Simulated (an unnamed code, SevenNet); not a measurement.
For PtGe₂ (Pnnm, No. 58; start mp-1543), the machine-learned potential SevenNet-0 (trained on PBE and PBE+U data) gives:

```
Property                    Result
------------------  --------------
volume per atom      18.36 Å³/atom
formation enthalpy  -0.371 eV/atom
```

Task: What does PBE-D4 (plane waves, PAW; the unnamed code) give for the same quantities?

Result: 
- equilibrium volume per atom: 17.61 Å³/atom (falls by 4.1 %)
- formation enthalpy: -0.356 eV/atom (moves by +0.015 eV/atom)

Changes are worked out from the printed values.

Unless a cell is named, each level is at its own relaxed cell (SevenNet-0 18.36, PBE-D4 17.61 Å³/atom).

Levels without +SOC leave out spin–orbit coupling, which shifts energies and cells of such heavy elements.

Caveats: the relaxation could not lower the start's symmetry, so the cell can be a saddle point above a distorted one (SevenNet-0, PBE-D4). The unnamed code's density-functional and Hartree–Fock values are scalar-relativistic unless marked +SOC, with PAW data made under PBE.

A start named mp-… is a Materials Project structure, which can be a computed phase never made.
